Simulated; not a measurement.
**How far PBE and PBEsol part for CuCl, holes 7.0×10^21 cm⁻³**

The reference is CuCl in the zinc blende structure (space group F-43m, No. 216; a = 5.4241 Å).

(Cell as relaxed with PBE.)

Levels (PAW): PBE (420 eV, no SOC); PBEsol (420 eV, no spin-orbit coupling).

Each level relaxes its own structure.

```tsv
base	PBE	PBEsol
volume per atom	19.95 Å³	18.50 Å³
lattice parameter a	5.424 Å	5.290 Å
band gap	0.53 eV	0.55 eV
```

Perturbation: holes 7.0×10^21 cm⁻³, on a uniform background at fixed cell.

| quantity | PBE | PBEsol |
|---|---|---|
| Fermi level relative to the doped band's edge (positive inside the band; to 0.05 eV) | +0.25 eV | +0.30 eV |
| shift of the gap caused by the change | +0.62 eV | +0.54 eV |
| gap between the host's bands | 1.15 eV | 1.09 eV |

PBE's Fermi level from band edge lies 0.05 eV below PBEsol's; PBE's shift of the gap caused by the change lies 0.085 eV above PBEsol's; PBE's gap between the host's bands lies 0.06 eV above PBEsol's. Neither level is exact; PBEsol is the comparison here, not a measurement.

Carriers are added with a uniform compensating background; total energy and stress of such cells depend on the potential's zero and are not compared; many-body gap narrowing is missing at this level. No phonon test of stability was made. No Hubbard U is applied. The final runs are not spin-polarised.
